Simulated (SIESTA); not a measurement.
**Worked example: self-consistent single point of CuInS₂ (P1, 8 atoms in the cell) in SIESTA**

Method of the run: GGA PBE, numerical atomic orbitals DZP, PseudoDojo PBE standard norm-conserving potentials (rewritten from UPF to PSML) (SIESTA 5.4.2).

The input file:

```
# files in the folder: In.psml Cu.psml S.psml (PseudoDojo PBE standard)
SystemName  CuInS2
SystemLabel cuins2

NumberOfAtoms                8
NumberOfSpecies              3
%block ChemicalSpeciesLabel
  1 49 In
  2 29 Cu
  3 16 S
%endblock ChemicalSpeciesLabel
LatticeConstant              6.797384 Ang
%block LatticeVectors
    -0.406038558    0.406038558    0.818697311
     0.406038558   -0.406038558    0.818697311
     0.406038558    0.406038558   -0.818697311
%endblock LatticeVectors
AtomicCoordinatesFormat      ScaledCartesian
%block AtomicCoordinatesAndAtomicSpecies
     0.000814919   -0.006925800    0.819456243  1
     0.407155570    0.006339480    0.408073944  1
     0.014667737   -0.000697574    0.005290422  2
     0.004877741    0.411980933    0.407232323  2
     0.214233252    0.208102070    1.026035679  3
     0.594466436    0.183164806   -0.202206774  3
     0.180789074    0.199113594    0.203037752  3
    -0.198889055    0.217038166    0.607869654  3
%endblock AtomicCoordinatesAndAtomicSpecies

XC.functional                GGA
XC.authors                   PBE
PAO.BasisSize                DZP
PAO.EnergyShift              0.005 Ry
MeshCutoff                   400 Ry
%block kgrid.MonkhorstPack
    3   0   0  0.0
    0   3   0  0.0
    0   0   4  0.0
%endblock kgrid.MonkhorstPack
OccupationFunction           MP
OccupationMPOrder            0
ElectronicTemperature        116.05 K

MaxSCFIterations             150
SCF.Mixer.Method             Pulay
SCF.Mixer.Weight             0.2
SCF.Mixer.History            8
SCF.DM.Tolerance             1.0E-05
Diag.ParallelOverK           true
WriteForces                  true
```

Output (repeated stretches shortened):

```
reinit: Reading from file input.fdf

reinit: System Name: CuInS2
reinit: System Label: cuins2

coor:   Atomic-coordinates input format  =     Cartesian coordinates
coor:                                          (in units of alat)

siesta: Atomic coordinates (Bohr) and species
siesta:      0.01047  -0.08896  10.52607  1        1
siesta:      5.22999   0.08143   5.24179  1        2
siesta:      0.18841  -0.00896   0.06796  2        3
siesta:      0.06266   5.29198   5.23098  2        4
siesta:      2.75187   2.67311  13.17963  3        5
siesta:      7.63604   2.35279  -2.59739  3        6
siesta:      2.32227   2.55765   2.60806  3        7
siesta:     -2.55477   2.78790   7.80820  3        8

siesta: System type = bulk

initatomlists: Number of atoms, orbitals, and projectors:      8   126   144

siesta: ******************** Simulation parameters ****************************
redata: Spin configuration                          = none
redata: Time-Reversal Symmetry                      = T
redata: Number of Atomic Species                    =        3
redata: Mesh Cutoff                                 =   400.0000 Ry
redata: Net charge of the system                    =     0.0000 |e|
redata: Min. number of SCF Iter                     =        0
redata: Max. number of SCF Iter                     =      150
redata: SCF convergence failure will abort job
redata: SCF mix quantity                            = Hamiltonian
redata: Mix DM or H after convergence               =   F
redata: Recompute H after scf cycle                 =   F
redata: Mix DM in first SCF step                    =   T
redata: No kicks to SCF
redata: DM Mixing Weight for Kicks                  =     0.5000
redata: Require Harris convergence for SCF          =   F
redata: Harris energy tolerance for SCF             =     0.000100 eV
redata: Require DM convergence for SCF              =   T
   [... lines left out ...]
diag: Used triangular part                          = Lower
diag: Absolute tolerance                            =  0.100E-15
diag: Orthogonalization factor                      =  0.100E-05
diag: Memory factor                                 =  1.0000

superc: Internal auxiliary supercell:     5 x     5 x     5  =     125
superc: Number of atoms, orbitals, and projectors:   1000  15750  18000

                        Single-point calculation

superc: Internal auxiliary supercell:     5 x     5 x     5  =     125
superc: Number of atoms, orbitals, and projectors:   1000  15750  18000

outcell: Unit cell vectors (Ang):
       -2.760000    2.760000    5.565000
        2.760000   -2.760000    5.565000
        2.760000    2.760000   -5.565000

outcell: Cell vector modules (Ang)   :    6.797384    6.797384    6.797384
outcell: Cell angles (23,13,12) (deg):    132.0875    132.0875     70.0908
outcell: Cell volume (Ang**3)        :    169.5678
new_DM -- step:     1
Initializing Density Matrix...

Attempting to read DM from file... Failed...
DM filled with atomic data:

InitMesh: MESH = 72 x 72 x 54 = 279936
InitMesh: Mesh cutoff (required, used) =   400.000   409.537 Ry

stepf: Methfessel-Paxton step function
       Using Hermite-Gauss polynomials of order  0
        iscf     Eharris(eV)        E_KS(eV)     FreeEng(eV)     dDmax    Ef(eV) dHmax(eV)
   scf:    1   -13991.446566   -14760.497242   -14760.497846  1.279547 -0.235035 97.613564
   scf:    2   -14928.653767   -15102.917934   -15102.917934  1.884181 -3.659203 33.030125
   scf:    3   -15134.680750   -15119.937033   -15119.937033  0.280488 -5.021156 21.649193
   scf:    4   -15138.336584   -15133.203192   -15133.203192  0.516260 -3.652165  1.437466
   scf:    5   -15132.873141   -15133.178109   -15133.178109  0.057265 -3.788625  2.127365
   scf:    6   -15133.367254   -15133.313582   -15133.313582  0.044477 -3.589891  0.259574
   [... 5 lines left out ...]
   scf:   12   -15133.319782   -15133.319775   -15133.319775  0.000313 -3.679785  0.005831
   scf:   13   -15133.319777   -15133.319776   -15133.319776  0.000126 -3.680600  0.000139
   scf:   14   -15133.319776   -15133.319776   -15133.319776  0.000016 -3.680729  0.000094
   scf:   15   -15133.319776   -15133.319776   -15133.319776  0.000013 -3.680822  0.000080
   scf:   16   -15133.319776   -15133.319776   -15133.319776  0.000002 -3.680832  0.000007
SCF Convergence by DM+H criterion
max |DM_out - DM_in|         :     0.0000019795
max |H_out - H_in|      (eV) :     0.0000072143
SCF cycle converged after 16 iterations

Using DM_out to compute the final energy and forces

siesta: E_KS(eV) =           -15133.3198

siesta: E_KS - E_eggbox =    -15133.3198

siesta: Atomic forces (eV/Ang):
     1   -0.336155    0.612732    0.345555
     2   -0.658629   -0.475557    0.415427
     3   -0.434387   -0.260533   -0.396483
     4   -0.258757   -0.154960   -0.201489
     5    0.697750   -0.401057   -0.409361
     6    1.316233   -0.495678   -0.400432
     7   -0.383287    0.451054    0.232571
     8    0.057679    0.724093    0.413801
   Tot    0.000447    0.000092   -0.000412
   Max    1.316233
   Res    0.501781    sqrt( Sum f_i^2 / 3N )
   Max    1.316233    constrained

Stress tensor Voigt[x,y,z,yz,xz,xy] (kbar):      -37.59      -39.33      -40.00      -18.86       -2.45        2.87
(Free)E + p*V (eV/cell)   -15129.1950
Target enthalpy (eV/cell)   -15133.3198

siesta: Program's energy decomposition (eV):
siesta: Ebs     =     -2173.292202
siesta: Eions   =     19229.144701
siesta: Ena     =      1731.767226
siesta: Ekin    =      7450.196912
siesta: Enl     =     -2464.137203
siesta: Eso     =         0.000000
siesta: Edftu   =         0.000000
siesta: DEna    =        78.422734
siesta: DUscf   =         4.035955
siesta: DUext   =         0.000000
siesta: Ex      =     -2544.336652
siesta: Ec      =      -160.124048
siesta: Exc     =     -2704.460700
siesta: Eharris =    -15133.319776
siesta: Etot    =    -15133.319776
siesta: FreeEng =    -15133.319776

siesta: Atomic forces (eV/Ang):
siesta:      1   -0.336155    0.612732    0.345555
siesta:      2   -0.658629   -0.475557    0.415427
siesta:      3   -0.434387   -0.260533   -0.396483
siesta:      4   -0.258757   -0.154960   -0.201489
siesta:      5    0.697750   -0.401057   -0.409361
siesta:      6    1.316233   -0.495678   -0.400432
siesta:      7   -0.383287    0.451054    0.232571
siesta:      8    0.057679    0.724093    0.413801
siesta: ----------------------------------------
siesta:    Tot    0.000447    0.000092   -0.000412

siesta: Stress tensor (static) (eV/Ang**3):
siesta:    -0.023461    0.001790   -0.001527
siesta:     0.001790   -0.024549   -0.011772
siesta:    -0.001527   -0.011772   -0.024965

siesta: Cell volume =        169.567776 Ang**3

siesta: Pressure (static):
siesta:                Solid            Molecule  Units
siesta:           0.00026494          0.00013319  Ry/Bohr**3
siesta:           0.02432526          0.01222937  eV/Ang**3
siesta:          38.97337009         19.59361171  kBar
```

The run converged in 16 iterations.

The starting cell has typed, rounded lattice constants, without a prior relaxation at this level. Its atoms were displaced at random from the sites of space group no. 122. Values carry the incompleteness of an atom-centred basis. With a pressure of about 4 GPa the cell is away from its equilibrium volume at this level. Forces in this geometry exceed 1 eV/Å.

Cost on one core of a shared machine: roughly 70 s.
